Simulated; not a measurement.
Base system: Se (space group P3_121, No. 152; a = 4.535 Å, c = 5.041 Å; made of chains). Axes: x lies along a and z along c of the hexagonal cell.

(Cell as relaxed with PBE.)

Levels (PAW): PBE (420 eV, no SOC); r2SCAN (500 eV, no spin-orbit coupling).

Each level relaxes its own structure.

```
base                      PBE    r2SCAN
-------------------  --------  --------
volume per atom      29.92 Å³  29.25 Å³
lattice parameter a   4.535 Å   4.506 Å
band gap              1.04 eV   1.33 eV
```

The change: a pure shear with ε_xy = ε_yx = -0.0041; the atoms relax in the strained cell.

```csv
quantity,PBE,r2SCAN
"stress (xx, yy, zz, yz, xz, xy; compression positive)","(-0.01, -0.01, 0.00, 0.00, 0.02, 0.02) GPa",___
band gap,1.28 eV,___
smallest direct gap,1.40 eV,___
shift of the gap caused by the change,+0.24 eV,___
shortest interatomic distance,2.399 Å,___
```

Task: What does r2SCAN give?

Result: 
- stress (xx, yy, zz, yz, xz, xy; compression positive), r2SCAN: (0.00, 0.00, 0.00, 0.00, 0.04, 0.03) GPa
- band gap, r2SCAN: 1.48 eV
- smallest direct gap, r2SCAN: 1.65 eV
- shift of the gap caused by the change, r2SCAN: +0.16 eV
- shortest interatomic distance, r2SCAN: 2.374 Å

PBE's band gap lies 0.20 eV below r2SCAN's; PBE's smallest direct gap lies 0.259 eV below r2SCAN's; PBE's shift of the gap caused by the change lies 0.08 eV above r2SCAN's; PBE's shortest interatomic distance lies 0.025 Å above r2SCAN's (1.1 %). Neither level is exact; r2SCAN is the comparison here, not a measurement.

Stability against distortions was not tested. No dispersion term is included, though the crystal is made of layers, chains or molecules, so its spacings can come out too wide.
